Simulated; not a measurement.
C under a change: electrons 2.0×10^22 cm⁻³

Base system: C in the diamond structure (space group Fd-3m, No. 227; a = 3.560 Å).

It is then changed as follows: electron doping at 2.0×10^22 cm⁻³ (0.226 per cell), with a uniform compensating background at fixed cell and a 300 K Fermi–Dirac width.

All numbers come from Kohn–Sham DFT with the r2SCAN functional, run with PAW and 500 eV plane waves, without spin-orbit coupling. k-mesh 36×36×36 (Γ-centred); smearing 0.0259 eV (Fermi–Dirac).

- Gap between the host's bands: 4.25 eV (base 4.36 eV)
- Gap character: indirect, Γ → a point along ⟨100⟩, about 1.3 Å⁻¹ from Γ (base indirect, Γ → a point along ⟨100⟩, about 1.3 Å⁻¹ from Γ)
- Fermi level relative to the doped band's edge (positive inside the band; to 0.05 eV): +1.30 eV

Final structure:

```
C
1.0
    0.00000     1.78014     1.78014
    1.78014     0.00000     1.78014
    1.78014     1.78014     0.00000
C
2
Direct
  0.00000   0.00000   0.00000
  0.25000   0.25000   0.25000
```
Cell charge -0.225645.

Carriers are added with a uniform compensating background; total energy and stress of such cells depend on the potential's zero and are not compared; many-body gap narrowing is missing at this level. Stability against distortions was not tested.
